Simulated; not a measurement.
Carrier properties of KNbO$_{3}$ under load (space group Pm-3m)

Data:

```xyz
5
Lattice="4.0008 0.0000 0.0000 0.0000 4.0008 0.0000 0.0000 0.0000 4.0008" Properties=species:S:1:pos:R:3 pbc="T T T"
K      0.0000     0.0000     0.0000
Nb     2.0004     2.0004     2.0004
O      0.0000     2.0004     2.0004
O      2.0004     0.0000     2.0004
O      2.0004     2.0004     0.0000
```

These are PBEsol with spin-orbit coupling, rigid bands (plane waves, PAW) values and carry that method's errors. Condition of this run: hydrostatic pressure -2 GPa (the target of the relaxation). Cell: cell and atoms relaxed with PBEsol, then loaded as said.

band gap: 1.47 eV
electron conductivity mass (300 K, dilute): 0.46 mₑ
hole conductivity mass (300 K, dilute): 2.0 mₑ
effective density of states N_c (300 K): 2.7e19 cm⁻³
effective density of states N_v (300 K): 4.3e20 cm⁻³
density-of-states mass, electrons: 1.05 mₑ
density-of-states mass, holes: 6.7 mₑ
Seebeck coefficient, n-type 1e19 cm⁻³, 300 K: -351 μV/K
best n-type power factor at 300 K for τ = 10 fs (best axis; densities from 1e16 to 1e21 cm⁻³ tried, whether or not they can be reached): 26 μW/(cm·K²) at 3e20 cm⁻³
Seebeck coefficient, p-type 1e19 cm⁻³, 300 K: 554 μV/K

Rigid bands; masses and Seebeck coefficients take one relaxation time τ for all states and one kind of carrier; polarons and phonon drag are left out.

KNbO3 under load (space group Pm-3m): a high-temperature phase held by its symmetry.
